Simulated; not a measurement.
Starting structure for Cu on the 1x1 (111) surface of fcc Cu, one in a 2x2 cell, started at the site 'bridge Cu-Cu (span 2.6 Å)'.

```
CELL_PARAMETERS angstrom
      5.13360     0.00000     0.00000
     -2.56680     4.44582     0.00000
      0.00000     0.00000    25.50000
ATOMIC_POSITIONS crystal
  Cu 0.16667 0.33333 0.37817
  Cu 0.16667 0.83333 0.37817
  Cu 0.66667 0.33333 0.37817
  Cu 0.66667 0.83333 0.37817
  Cu 0.33333 0.16667 0.45940
  Cu 0.33333 0.66667 0.45940
  Cu 0.83333 0.16667 0.45940
  Cu 0.83333 0.66667 0.45940
  Cu 0.00000 0.00000 0.54060
  Cu 0.00000 0.50000 0.54060
  Cu 0.50000 0.00000 0.54060
  Cu 0.50000 0.50000 0.54060
  Cu 0.16667 0.33333 0.62183
  Cu 0.16667 0.83333 0.62183
  Cu 0.66667 0.33333 0.62183
  Cu 0.66667 0.83333 0.62183
  Cu 0.16667 0.08333 0.71516
```

Method: PBE (plane waves to 420 eV, PAW).

Slab: 17 atoms, 6.2 Å thick at the start under the adsorbate (thin: gaps and levels are the slab's own); k 6x6x1, smearing 0.1 eV, dipole-corrected; 8 atoms held, the rest relaxed; held to the start's symmetry, so lower structures may exist; no spin, no spin-orbit, no U, no dispersion correction. Held atoms (counted from 1): 1, 2, 3, 4, 5, 6, 7, 8.

Problem. Which atoms move most when this structure relaxes, how far, and what energy is gained?

Solution. the energy falls by 0.57 eV. At the end it is bonded to 3 Cu. In PBE it is, or lies within 0.03 eV of, the lowest of the starts that converged. Moves over a fifth of the largest (Å, atoms counted from 1):

```json
[
 {"atom": "Cu17", "Δx": "0.63", "Δy": "0.36", "Δz": "-0.51"}
]
```

Path of the relaxation:

```json
[
 {"step": "1", "E − E_final (eV)": "0.571", "largest force component (eV/Å)": "1.544"},
 {"step": "2", "E − E_final (eV)": "0.273", "largest force component (eV/Å)": "1.176"},
 {"step": "3", "E − E_final (eV)": "0.102", "largest force component (eV/Å)": "0.208"},
 {"step": "4", "E − E_final (eV)": "0.073", "largest force component (eV/Å)": "0.607"},
 {"step": "6", "E − E_final (eV)": "0.028", "largest force component (eV/Å)": "0.215"},
 {"step": "7", "E − E_final (eV)": "0.018", "largest force component (eV/Å)": "0.227"},
 {"step": "8", "E − E_final (eV)": "0.001", "largest force component (eV/Å)": "0.049"},
 {"step": "9", "E − E_final (eV)": "0.000", "largest force component (eV/Å)": "0.005"}
]
```
